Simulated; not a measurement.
Worked example: self-consistent single point of LaFeSi (P4mm, 6 atoms in the cell) in the unnamed code.

Method: PBEsol, default PAW files made with PBE (plane waves; the unnamed code).

```
CELL_PARAMETERS angstrom
      4.15285     0.00000     0.00000
      0.00000     4.15285     0.00000
      0.00000     0.00000     7.32817
ATOMIC_POSITIONS crystal
  La 0.50000 0.00000 0.69495
  La 0.00000 0.50000 0.31187
  Fe 0.00000 0.00000 0.00000
  Fe 0.50000 0.50000 0.00000
  Si 0.50000 0.00000 0.16567
  Si 0.00000 0.50000 0.83433
```
Moments meant for the start (each program seeds them in its own way; μB, in the order of the atoms La La Fe Fe Si Si): 0.0 0.0 4.0 4.0 0.0 0.0.

Reference input (self-consistent single point, DFT, PBEsol, plane waves, default PAW files made with PBE): basis.ecutwfc = 30.9 Ry; kpoints.mp_grid.grid = 6 6 3; hamiltonian.xc = pbesol; hamiltonian.pseudopotentials = {kind: paw} (the program's default PAW files); magnetization.spin_polarized = true; scf.occupations.method = fermi_dirac; scf.occupations.width = 0.0073 Ry. This run's input differs from it in these lines:

Unnamed-code input:
```diff
@@ -15,3 +15,3 @@
 kpoints:
-  mp_grid: { grid: [6, 6, 3] }
+  mp_grid: { grid: [10, 10, 5] }
 hamiltonian:
@@ -22,3 +22,3 @@
 scf:
-  occupations: { method: fermi_dirac, width: 0.0073 Ry }
+  occupations: { method: gaussian, width: 0.022 Ry }
 output:
```

Output, abridged:

```
SCF iter   1: F=—  HF=-22471.380489 eV  |F-HF|=—  |Δ(HF+E_count)|=         —  Δρ=1.52e-1 (↑1.52e-1 ↓2.40e-2)  dr2=3.09e1  dr2_m=6.61e0  M=3.359 μB ∫|m|=5.798 μB  β_m=0.30  ethr=3.10e-3  ⟨swp⟩=5.0  Hψ=19769  notcnv=0
Mixer restart at iter 1: flushing history
all-band conjugate gradients solve this SCF's bands
preconditioner: auto → Kerker (q_TF=auto, 2.423 Å⁻¹)
spin=Collinear: Kerker preconditioning applied to the charge; magnetization (m = ρ↑ − ρ↓) channel mixes plain (no charge-response kernel on spin).
   [... lines left out ...]
SCF iter  19: F=—  HF=-22466.750326 eV  |F-HF|=—  |Δ(HF+E_count)|=   4.15e-9  Δρ=4.31e-7 (↑4.31e-7 ↓3.69e-7)  dr2=1.87e-10  dr2_m=1.16e-10  M=0.000 μB ∫|m|=0.000 μB  β_m=1.00  ethr=5.68e-11  ⟨swp⟩=2.1  Hψ=6772  notcnv=0  defer=177
SCF iter  20: F=-22466.750326 eV  HF=-22466.750326 eV  |F-HF|=1.09e-11  |Δ(HF+E_count)|=  5.78e-10  Δρ=1.71e-7 (↑1.20e-7 ↓1.71e-7)  dr2=6.32e-11  dr2_m=1.47e-11  M=0.000 μB ∫|m|=0.000 μB  ethr=1.00e-12  ⟨swp⟩=11.5  Hψ=25461  notcnv=0
SCF 1 converged in 20 iterations: F = -22466.750326 eV  dr2 = 6.32e-11
Crystal: 6 atoms, lattice volume = 126.383 Å³
Starting moments: Σ|m| = 9.74 μB on 4 of 6 sites
SCF iter   1: F=—  HF=-22468.089644 eV  |F-HF|=—  |Δ(HF+E_count)|=         —  Δρ=1.34e-1 (↑1.34e-1 ↓4.62e-2)  dr2=4.55e1  dr2_m=3.05e0  M=6.284 μB ∫|m|=6.612 μB  β_m=0.30  ethr=3.10e-3  ⟨swp⟩=5.0  Hψ=19817  notcnv=0
preconditioner: auto → Kerker (q_TF=auto, 2.423 Å⁻¹)
spin=Collinear: Kerker preconditioning applied to the charge; magnetization (m = ρ↑ − ρ↓) channel mixes plain (no charge-response kernel on spin).
   [... lines left out ...]
spin-set hold released at iteration 8 (site moments contracting)
iter 24 did not close the SCF: its close was put off for a magnetic moment that had not settled (scf_convergence_deferred on its scf_iter line)
iter 25 did not close the SCF: its close was put off for a magnetic moment that had not settled (scf_convergence_deferred on its scf_iter line)
iter 26 did not close the SCF: its close was put off for a magnetic moment that had not settled (scf_convergence_deferred on its scf_iter line)
WARN: the starting moments were not kept: the SCF closed with an absolute magnetisation of 3.9e-5 μB, where they sum to 8 μB in size (2 sites) …
Absolute magnetization: 0.0000 μB (∫|ρ↑−ρ↓|, with the PAW one-centre terms)
Free energy (F): -22466.750326 eV
Fermi energy:    11.661292 eV
   [... lines left out ...]
  atom   6  Si     0.00000000     0.00000000     1.07248482
--- Stress (GPa, compression-positive) ---
       -8.669419       0.000000       0.000000
        0.000000      -8.669419       0.000000
        0.000000       0.000000      -8.978183
  P = ⅓ Tr σ = -8.7723 GPa (-87.723 kbar)
  The stress holds the Pulay correction. Without it, at fixed plane waves, as pw.x and ABINIT print it: P = -8.7954 GPa
```

The run converged, with 47 iterations in all over 2 SCF loops. Against the reference run the free energy falls by 6.3 meV/atom, the pressure moves little (-8.79 to -8.77 GPa) and the largest force goes from 1.104 to 1.072 eV/Å. The full log also holds: “iter 25 did not close the SCF: its close was put off for a magnetic moment that had not settled (scf_convergence_deferred on its scf_iter line)”.

The starting cell comes from a database of computed structures (which also holds hypothetical and non-ambient phases and stackings), without a prior relaxation at this level. Its lattice was rescaled by up to half a per cent. One atom was moved a little off its site on purpose. The starting moments vanished: the run ended non-magnetic, which need not be the lowest state. The program warned that a starting moment was not kept. With a pressure of about -9 GPa the cell is away from its equilibrium volume at this level. Forces in this geometry exceed 1 eV/Å. The unnamed code's pressure includes its estimate of the finite-basis (Pulay) stress.

Cost on one core of a shared machine: roughly 7 min.
